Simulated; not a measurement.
**Carrier properties of InP under load (space group P6_3mc)**

Here is the system:

```xyz
4
Lattice="4.1092 0.0000 0.0000 -2.0546 3.5587 0.0000 0.0000 0.0000 6.7490" Properties=species:S:1:pos:R:3 pbc="T T T"
In     0.0000     2.3724     0.0023
In     2.0546     1.1862     3.3768
P      0.0000     2.3724     2.5286
P      2.0546     1.1862     5.9031
```

Method: r2SCAN with spin-orbit coupling, rigid bands (plane waves, PAW). Condition of this run: hydrostatic pressure of 2 GPa (compression positive) (the target of the relaxation). Geometry: cell and atoms relaxed with PBEsol, then loaded as said.

The band gap is 1.33 eV and the electron conductivity mass (300 K, dilute) is 0.114 (x), 0.114 (y), 0.092 (z) mₑ. The hole conductivity mass (300 K, dilute) comes out as 0.66 (x), 0.66 (y), 1.02 (z) mₑ and the effective density of states N_c (300 K) is 8.0e17 cm⁻³. The effective density of states N_v (300 K) comes out as 1.5e19 cm⁻³ and the density-of-states mass, electrons is 0.100 mₑ. The density-of-states mass, holes comes out as 0.71 mₑ. The Seebeck coefficient, n-type 1e19 cm⁻³, 300 K comes out as -68 μV/K, the Seebeck coefficient, p-type 1e19 cm⁻³, 300 K is 295 μV/K and the best p-type power factor at 300 K for τ = 10 fs (best axis; densities from 1e16 to 1e21 cm⁻³ tried, whether or not they can be reached) comes out as 7.2 μW/(cm·K²) at 3e20 cm⁻³.

Rigid bands; masses and Seebeck coefficients take one relaxation time τ for all states and one kind of carrier; polarons and phonon drag are left out. Geometry: cell and atoms relaxed with PBEsol.

InP under load (space group P6_3mc) is not the form stable at room temperature and pressure; it is a metastable, high-pressure, high- or low-temperature or hypothetical form.
